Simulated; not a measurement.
Start of a relaxation of (Al,Mg,Zr)N alloy cell Al14MgZrN16 (wurtzite start), prepared with a machine-learned potential:

```yaml
crystal:
  lattice:
    - [1.58561, -8.24160, -5.07525]
    - [-1.58301, 8.24010, -5.07200]
    - [7.92764, 2.74912, 5.07200]
  atoms:
    - { symbol: Al, position: [0.57936, 0.24998, 0.33040] }
    - { symbol: Al, position: [0.34575, 0.37607, 0.21968] }
    - { symbol: Al, position: [0.83583, 0.87382, 0.21201] }
    - { symbol: Al, position: [0.33562, 0.87656, 0.70905] }
    - { symbol: Al, position: [0.57936, 0.49897, 0.57938] }
    - { symbol: Al, position: [0.08270, 0.99720, 0.57894] }
    - { symbol: Al, position: [0.33665, 0.62805, 0.46547] }
    - { symbol: Al, position: [0.83095, 0.12209, 0.45082] }
    - { symbol: Al, position: [0.08270, 0.75376, 0.33550] }
    - { symbol: Al, position: [0.58116, 0.99642, 0.08446] }
    - { symbol: Al, position: [0.33665, 0.12118, 0.95861] }
    - { symbol: Al, position: [0.58116, 0.74669, 0.83474] }
    - { symbol: Zr, position: [0.08725, 0.24731, 0.82741] }
    - { symbol: Mg, position: [0.82264, 0.37449, 0.69815] }
    - { symbol: Zr, position: [0.08725, 0.50984, 0.08994] }
    - { symbol: Al, position: [0.83095, 0.63013, 0.95886] }
    - { symbol: Al, position: [0.16581, 0.00006, 0.16512] }
    - { symbol: Al, position: [0.90815, 0.11319, 0.04496] }
    - { symbol: Al, position: [0.43286, 0.63420, 0.04866] }
    - { symbol: Mg, position: [0.91583, 0.62738, 0.53846] }
    - { symbol: Al, position: [0.16581, 0.25069, 0.41575] }
    - { symbol: Al, position: [0.66924, 0.75505, 0.42105] }
    - { symbol: Al, position: [0.91082, 0.37062, 0.29158] }
    - { symbol: Al, position: [0.42560, 0.88715, 0.29964] }
    - { symbol: Al, position: [0.66924, 0.49819, 0.16419] }
    - { symbol: Al, position: [0.17352, 0.75803, 0.91605] }
    - { symbol: Al, position: [0.91082, 0.86924, 0.79020] }
    - { symbol: Al, position: [0.17352, 0.50747, 0.66549] }
    - { symbol: Al, position: [0.65637, 0.99386, 0.66568] }
    - { symbol: Al, position: [0.41326, 0.12429, 0.53897] }
    - { symbol: Al, position: [0.65637, 0.24069, 0.91252] }
    - { symbol: Al, position: [0.42560, 0.37596, 0.78845] }
    - { symbol: N, position: [0.38871, 0.05952, 0.32987] }
    - { symbol: N, position: [0.14296, 0.18533, 0.20763] }
    - { symbol: N, position: [0.65037, 0.68642, 0.21394] }
    - { symbol: N, position: [0.16255, 0.69202, 0.72052] }
    - { symbol: N, position: [0.38871, 0.30883, 0.57919] }
    - { symbol: N, position: [0.89348, 0.82990, 0.58977] }
    - { symbol: N, position: [0.14265, 0.43496, 0.45392] }
    - { symbol: N, position: [0.64569, 0.93987, 0.46146] }
    - { symbol: N, position: [0.89348, 0.55371, 0.31358] }
    - { symbol: N, position: [0.39267, 0.80693, 0.08933] }
    - { symbol: N, position: [0.14265, 0.93873, 0.95769] }
    - { symbol: N, position: [0.39267, 0.55334, 0.83575] }
    - { symbol: N, position: [0.87740, 0.04686, 0.83650] }
    - { symbol: N, position: [0.62374, 0.16694, 0.70680] }
    - { symbol: N, position: [0.87740, 0.29090, 0.08055] }
    - { symbol: N, position: [0.64569, 0.43423, 0.95582] }
    - { symbol: N, position: [0.47568, 0.30788, 0.16061] }
    - { symbol: N, position: [0.25515, 0.44657, 0.05858] }
    - { symbol: N, position: [0.72014, 0.92571, 0.04443] }
    - { symbol: N, position: [0.22396, 0.93329, 0.54067] }
    - { symbol: N, position: [0.47568, 0.56507, 0.41780] }
    - { symbol: N, position: [0.97760, 0.06053, 0.41390] }
    - { symbol: N, position: [0.24522, 0.70803, 0.31481] }
    - { symbol: N, position: [0.72066, 0.17966, 0.28836] }
    - { symbol: N, position: [0.97760, 0.81370, 0.16707] }
    - { symbol: N, position: [0.47546, 0.05433, 0.92020] }
    - { symbol: N, position: [0.24522, 0.18041, 0.78720] }
    - { symbol: N, position: [0.47546, 0.80526, 0.67114] }
    - { symbol: N, position: [0.98126, 0.31048, 0.64873] }
    - { symbol: N, position: [0.69936, 0.42714, 0.52223] }
    - { symbol: N, position: [0.98126, 0.58253, 0.92079] }
    - { symbol: N, position: [0.72066, 0.68230, 0.79100] }
```

Computed with PBE (plane waves to 420 eV, PAW). Scalar-relativistic, without spin–orbit coupling. Its k-point mesh 3×3×3, Fermi–Dirac width 0.01 eV.

Held fixed: nothing of the cell; free forces relaxed under 0.03 eV/Å.

**Question.** What does it relax into, and how much energy is released?

**Answer.** The energy falls by 0.147 eV, and the end has space group Cm, which the start had and the run cannot lower.

```yaml
crystal:
  lattice:
    - [1.58418, -8.25847, -5.07182]
    - [-1.57362, 8.25237, -5.05863]
    - [7.93357, 2.76339, 5.05863]
  atoms:
    - { symbol: Al, position: [0.58036, 0.25121, 0.33212] }
    - { symbol: Al, position: [0.34451, 0.37637, 0.21815] }
    - { symbol: Al, position: [0.83541, 0.87434, 0.21107] }
    - { symbol: Al, position: [0.33439, 0.87532, 0.70907] }
    - { symbol: Al, position: [0.58036, 0.49823, 0.57915] }
    - { symbol: Al, position: [0.08174, 0.99635, 0.57791] }
    - { symbol: Al, position: [0.33728, 0.62773, 0.46543] }
    - { symbol: Al, position: [0.83124, 0.12253, 0.45221] }
    - { symbol: Al, position: [0.08174, 0.75383, 0.33540] }
    - { symbol: Al, position: [0.58213, 0.99823, 0.08460] }
    - { symbol: Al, position: [0.33728, 0.12185, 0.95955] }
    - { symbol: Al, position: [0.58213, 0.74753, 0.83390] }
    - { symbol: Zr, position: [0.08956, 0.24783, 0.82889] }
    - { symbol: Mg, position: [0.82408, 0.37532, 0.69876] }
    - { symbol: Zr, position: [0.08956, 0.51067, 0.09172] }
    - { symbol: Al, position: [0.83124, 0.62902, 0.95871] }
    - { symbol: Al, position: [0.16625, 0.00038, 0.16537] }
    - { symbol: Al, position: [0.91087, 0.11592, 0.04494] }
    - { symbol: Al, position: [0.43221, 0.63561, 0.04661] }
    - { symbol: Mg, position: [0.91672, 0.62784, 0.53888] }
    - { symbol: Al, position: [0.16625, 0.25089, 0.41588] }
    - { symbol: Al, position: [0.66877, 0.75427, 0.42010] }
    - { symbol: Al, position: [0.91183, 0.37247, 0.29322] }
    - { symbol: Al, position: [0.42539, 0.88682, 0.29872] }
    - { symbol: Al, position: [0.66877, 0.49867, 0.16450] }
    - { symbol: Al, position: [0.17222, 0.75721, 0.91570] }
    - { symbol: Al, position: [0.91183, 0.86861, 0.78936] }
    - { symbol: Al, position: [0.17222, 0.50652, 0.66501] }
    - { symbol: Al, position: [0.65807, 0.99541, 0.66552] }
    - { symbol: Al, position: [0.41581, 0.12537, 0.54044] }
    - { symbol: Al, position: [0.65807, 0.24255, 0.91265] }
    - { symbol: Al, position: [0.42539, 0.37667, 0.78857] }
    - { symbol: N, position: [0.38888, 0.05914, 0.33051] }
    - { symbol: N, position: [0.14289, 0.18555, 0.20734] }
    - { symbol: N, position: [0.64798, 0.68531, 0.21267] }
    - { symbol: N, position: [0.15862, 0.68915, 0.71947] }
    - { symbol: N, position: [0.38888, 0.30837, 0.57974] }
    - { symbol: N, position: [0.89240, 0.82766, 0.58842] }
    - { symbol: N, position: [0.14195, 0.43455, 0.45479] }
    - { symbol: N, position: [0.64472, 0.93868, 0.46112] }
    - { symbol: N, position: [0.89240, 0.55398, 0.31474] }
    - { symbol: N, position: [0.39216, 0.80743, 0.08864] }
    - { symbol: N, position: [0.14195, 0.93716, 0.95740] }
    - { symbol: N, position: [0.39216, 0.55352, 0.83473] }
    - { symbol: N, position: [0.88183, 0.05020, 0.83647] }
    - { symbol: N, position: [0.62732, 0.16906, 0.70826] }
    - { symbol: N, position: [0.88183, 0.29536, 0.08163] }
    - { symbol: N, position: [0.64472, 0.43360, 0.95604] }
    - { symbol: N, position: [0.47445, 0.30715, 0.16123] }
    - { symbol: N, position: [0.24937, 0.44497, 0.05440] }
    - { symbol: N, position: [0.72053, 0.92706, 0.04347] }
    - { symbol: N, position: [0.22285, 0.93232, 0.54053] }
    - { symbol: N, position: [0.47445, 0.56321, 0.41729] }
    - { symbol: N, position: [0.97607, 0.05979, 0.41372] }
    - { symbol: N, position: [0.24272, 0.70552, 0.31329] }
    - { symbol: N, position: [0.72102, 0.18088, 0.28956] }
    - { symbol: N, position: [0.97607, 0.81235, 0.16627] }
    - { symbol: N, position: [0.47509, 0.05497, 0.91961] }
    - { symbol: N, position: [0.24272, 0.17943, 0.78720] }
    - { symbol: N, position: [0.47509, 0.80547, 0.67012] }
    - { symbol: N, position: [0.98110, 0.30921, 0.65282] }
    - { symbol: N, position: [0.70198, 0.42759, 0.52439] }
    - { symbol: N, position: [0.98110, 0.57828, 0.92189] }
    - { symbol: N, position: [0.72102, 0.68146, 0.79013] }
```
